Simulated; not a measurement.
## Defect calculation: V_Si+P_Si+P_Si+P_Si in silicon

Computed with PBE, PAW (plane waves to 420 eV). A 2×2×2 supercell of 64 sites was used; the energies come from a 2×2×2 shifted sampling of its zone. Sites at the start: the Si site; Si 2.37 Å away; Si 2.37 Å away; Si 2.37 Å away. Charged cells carry a point-charge image correction with potential alignment at far atoms. Dielectric constants: PBE linear response of the host. Host gap at this level: 0.61 eV. A cell of this size leaves errors of a few tenths of an eV. Levels are measured in PBE's own, too narrow, gap. Spin–orbit coupling is left out. Each state is the lowest found from its start.

Formation energies E_f are given with the Fermi level at the valence-band maximum. Chemical conditions: impurity bounded by its compound with the host (Δμ(Si) = 0.00 eV, Δμ(P) = -0.23 eV, bounded by SiP2 (Pbam); only phases computed here count, gases as isolated molecules at 0 K). Reference phases: P: black phosphorus, Si: silicon.

```csv
charge,moment (μB),largest move off a lattice site (Å),image correction with alignment (eV),"E_f, impurity bounded by its compound with the host (eV)",above the lowest spin state (eV)
+1†,not spin-polarised,0.32,-0.07,–,0.00
0†,fractional,0.13,0.00,1.48,0.00
0†,fractional,0.13,0.00,1.48,0.00
−1†,not spin-polarised,0.32,0.28,–,0.00
−1†,0.0,0.32,0.28,–,0.00
```

† Not settled in this cell, so no level is given: charge +1: no spin-polarised start tried, level within 0.1 eV of a band edge or past it; charge 0: fractional moment; charge −1: level within 0.1 eV of a band edge or past it.

Starting moments that weren't kept: charge 0 began with 3 μB and ended with 0.5; charge −1 began with 2 μB and ended with 0.0.

Flagged in the runs: a strain field that reaches the edge of the cell.

All states together cost around 100 core-minutes (rough).
